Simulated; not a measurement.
# What biaxial strain +1.38 %, plane normal [001], relaxed out of plane does to AlCr2B2

Take AlCr$_{2}$B$_{2}$ (space group Cmmm, No. 65; a = 2.902 Å, b = 10.977 Å, c = 2.902 Å; non-magnetic) as the base. Axes: x, y, z lie along a, b, c of the conventional cell.

It is then changed as follows: biaxial strain +1.38 %, plane normal [001], relaxed out of plane (Cartesian); in-plane vectors clamped, the third vector and the atoms free.

The values are results of PBEsol, without spin-orbit coupling, not measurements. Γ-centred 14×14×13 mesh, Fermi–Dirac width 0.05 eV.

- Space group: Cmmm (No. 65) (base Cmmm (No. 65))
- Shortest interatomic distance: 1.769 Å (base 1.750 Å)
- Pressure (mean of the normal stresses, compression positive): -4.8 GPa (base 0.0 GPa)
- Band gap: zero (base zero)
- Out-of-plane strain: -0.67 % (rough)
- Mean in-plane stress (compression positive): -7.2 GPa (rough)

Without a gap, meshes like the base's 14×14×13 leave anisotropic stresses uncertain by several tenths of a GPa, and small strain energies with them. Whether these cells are dynamically stable was not tested. Starting moments died away, wholly or in part, for the base; another magnetic solution may exist. The final runs are not spin-polarised. An odd electron count without spin: AlCr2B2.
